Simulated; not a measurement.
# H on the P site (H_P) in zinc-blende InP

Method: PBE, PAW (plane waves to 420 eV). A supercell of 64 sites (2×2×2 repeats of a cell of 8 atoms) was used; the energies come from a 2×2×2 shifted sampling of its zone. Site at the start: the P site. Finite-size correction: monopole term and site-potential alignment. Dielectric constants: PBE linear response of the host. Host gap at this level: 0.44 eV. These values are not converged in cell size to better than tenths of an eV. PBE underestimates the host's gap, which shifts levels and can delocalise carriers. Spin–orbit coupling is left out, which matters for these heavy elements. Each state is the lowest found from its start.

In at least one state atoms left their starting sites on relaxation (a large move, or an atom on the emptied site), so the name describes the start.

Charges with a result: +2, +1, 0, −1. Others weren't obtained, and one of them could lie lower, also by skipping a charge.

| charge | moment (μB) | largest move off a lattice site (Å) | image correction with alignment (eV) |
|---|---|---|---|
| +2 | not spin-polarised | 0.65 | 0.15 |
| +1* | quenched | 0.83 | – |
| 0 | not spin-polarised | 1.35 | 0.00 |
| −1* | quenched | 1.27 | – |

* At this level the carrier isn't localised at the defect: at charge +1 electrons occupy the conduction band; at charge −1 electrons occupy the conduction band. Such a state is shallow or no state of the defect, and this cell gives it no level.

Starting moments that weren't kept: charge +1 began with 1 μB and ended with 0.0; charge −1 began with 1 μB and ended with 0.0.

Flagged in the runs: a strain field that reaches the edge of the cell.
